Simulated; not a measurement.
Cell and atoms of amorphous Ru$_{20}$Si$_{30}$:

```yaml
crystal:
  lattice:
    - [8.88837, 0.00000, 0.00000]
    - [0.00000, 8.88837, 0.00000]
    - [0.00000, 0.00000, 8.88837]
  atoms:
    - { symbol: Ru, position: [0.25963, 0.68353, 0.80396] }
    - { symbol: Ru, position: [0.95803, 0.58455, 0.71468] }
    - { symbol: Ru, position: [0.36095, 0.36014, 0.82877] }
    - { symbol: Ru, position: [0.43493, 0.04159, 0.11233] }
    - { symbol: Ru, position: [0.36408, 0.89766, 0.57859] }
    - { symbol: Ru, position: [0.62888, 0.26498, 0.71319] }
    - { symbol: Ru, position: [0.56410, 0.48576, 0.43612] }
    - { symbol: Ru, position: [0.91392, 0.40934, 0.10245] }
    - { symbol: Ru, position: [0.99347, 0.90225, 0.16073] }
    - { symbol: Ru, position: [0.40643, 0.37030, 0.15380] }
    - { symbol: Ru, position: [0.26768, 0.15074, 0.38175] }
    - { symbol: Ru, position: [0.76283, 0.66254, 0.98613] }
    - { symbol: Ru, position: [0.89380, 0.79153, 0.46288] }
    - { symbol: Ru, position: [0.53897, 0.83886, 0.86323] }
    - { symbol: Ru, position: [0.02084, 0.31932, 0.51376] }
    - { symbol: Ru, position: [0.05797, 0.26931, 0.83492] }
    - { symbol: Ru, position: [0.16333, 0.62594, 0.18829] }
    - { symbol: Ru, position: [0.88677, 0.04019, 0.65942] }
    - { symbol: Ru, position: [0.49163, 0.70748, 0.18284] }
    - { symbol: Ru, position: [0.74916, 0.04277, 0.32361] }
    - { symbol: Si, position: [0.60651, 0.04494, 0.55569] }
    - { symbol: Si, position: [0.09482, 0.83845, 0.64329] }
    - { symbol: Si, position: [0.71309, 0.05072, 0.86149] }
    - { symbol: Si, position: [0.19956, 0.47164, 0.64865] }
    - { symbol: Si, position: [0.28764, 0.83580, 0.02476] }
    - { symbol: Si, position: [0.24368, 0.19299, 0.01294] }
    - { symbol: Si, position: [0.33320, 0.63916, 0.41182] }
    - { symbol: Si, position: [0.02825, 0.73480, 0.94596] }
    - { symbol: Si, position: [0.28107, 0.88943, 0.30240] }
    - { symbol: Si, position: [0.49791, 0.56660, 0.93932] }
    - { symbol: Si, position: [0.84829, 0.14722, 0.09076] }
    - { symbol: Si, position: [0.49267, 0.66763, 0.64529] }
    - { symbol: Si, position: [0.82005, 0.31113, 0.33475] }
    - { symbol: Si, position: [0.65909, 0.48432, 0.17333] }
    - { symbol: Si, position: [0.58102, 0.26409, 0.98244] }
    - { symbol: Si, position: [0.01061, 0.04282, 0.39914] }
    - { symbol: Si, position: [0.17409, 0.11488, 0.63776] }
    - { symbol: Si, position: [0.40762, 0.30644, 0.55628] }
    - { symbol: Si, position: [0.16429, 0.47895, 0.96690] }
    - { symbol: Si, position: [0.77445, 0.79458, 0.71554] }
    - { symbol: Si, position: [0.61827, 0.79419, 0.41068] }
    - { symbol: Si, position: [0.12674, 0.35355, 0.26356] }
    - { symbol: Si, position: [0.53439, 0.20648, 0.32327] }
    - { symbol: Si, position: [0.00494, 0.01802, 0.90587] }
    - { symbol: Si, position: [0.78313, 0.44056, 0.57747] }
    - { symbol: Si, position: [0.06416, 0.58514, 0.44174] }
    - { symbol: Si, position: [0.80893, 0.41103, 0.85477] }
    - { symbol: Si, position: [0.68039, 0.89006, 0.11428] }
    - { symbol: Si, position: [0.89436, 0.66188, 0.22548] }
    - { symbol: Si, position: [0.42466, 0.08142, 0.79261] }
```

Level of theory: PBE, scalar-relativistic without spin-orbit coupling (plane waves to 420 eV, PAW). Neutral PBE cell, which sets pressure and energy: sampling: a 2×2×2 Γ-centred mesh; Fermi-Dirac width 0.1 eV; no spin polarisation.

It comes from a melt-quench run on a machine-learned potential (CHGNet), relaxed afterwards by DFT. The hot cell was widened where its pressure passed 15 GPa and brought back towards the set density. It is the lowest in DFT energy of 2 quenches. It is a model cell: composition and starting density were chosen by hand, and all elements were melted together. No dispersion term was used. Its density started from a set value of 6.65 and ended at 6.77 g/cm³. The quench (nominally 240 K/ps over its main leg) was far faster than any real one, so the model tends to hold more defects than a real film. One small periodic cell is one sample of the glass; other quenches scatter about these values. The volume was free in the relaxation, at fixed shape.

Question: Give the pressure and the spacing of the highest filled and lowest empty levels.

Answer: 
The pressure on a 2×2×2 Γ-centred mesh is 2.1 kbar and the largest force and stress component on that mesh (the relaxation ran on one k-point at (1/4, 1/4, 1/4)) is 0.23 eV/Å and 1.2 GPa. There is no gap on a 2×2×2 Γ-centred mesh (PBE): by band count, the highest filled level lies 0.06 eV above the lowest empty one, so the bands overlap as in a metal.

Bonds are counted up to Ru-Ru 3.46 Å, Ru-Si 3.02 Å, Si-Si 2.74 Å.
